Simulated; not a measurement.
A bare Li wire along [100], 21 atoms a period, relaxed period 3.269 Å. At each strain the atoms keep their unstrained positions across the axis, so the wire neither thins nor thickens.

```tsv
strain	energy (meV a period)	axial force (nN)
-0.015	+7.9	-0.53
+0.015	+8.4	+0.52
```

These are PBE (plane waves to 420 eV, PAW) values and carry that method's errors. Mesh 1×1×18. No spin polarisation. One-dimensional cell, images about 11 Å apart. An idealised model, cut from the bulk lattice. The unstrained wire was relaxed only within the start's symmetry and period. Buckling under compression is shut out by symmetry and the short period. Energies are free energies at a Fermi–Dirac width of 0.05 eV, from the unstrained cell.

Largest distance between nuclei across the axis 11.0 Å.

**Question.** Work out the axial stiffness dF/dε at fixed width in two ways, and what it means for a modulus.

**Answer.** From the forces: (+0.52 − (-0.53))/0.030 = 35.0 nN. From the energies: (E₊ + E₋)/(ε² c) = 0.0163 eV/(0.015² × 3.269 Å) = 22.16 eV/Å = 35.5 nN. The two agree to within 2 %. With the width held, this is a clamped stiffness, an upper bound to the one behind Young's modulus, for which the wire must be free to thin or thicken. A modulus also needs an area, which is a convention at this size: for the clamped modulus, a disc as wide as the nuclei (11.0 Å) gives 37 GPa, one 2.5 Å wider 24 GPa.
